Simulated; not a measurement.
Ti–O bond length (Å) in related cells

A. BaTiO3 (cubic perovskite, Pm-3m)
B. BaTiO3 (Amm2)
C. BaTiO3 (R3m)

Plane-wave PAW calculations with the program, its PAW set soft_1. Each column's cells are at rest at that level. No structure search was made; lower ones may exist. Atoms count as bonded under 1.18 times the sum of their covalent radii (1.35 for H and a metal); two metal atoms count in their first shell alone, and not where both have two or more other neighbours. Mean, with the range where bonds differ.

```csv
cell,r2SCAN
A,1.997
B,2.017 (1.853 to 2.207)
C,2.018 (1.872 to 2.163)
```

With r2SCAN the mean is lowest for A, and B and C are equal to within about 0.001 Å. A is held cubic by symmetry, with Ti at the centre of its octahedron, and lies above B and C in energy; in B and C, Ti moves off centre, which splits the bonds into short and long ones.
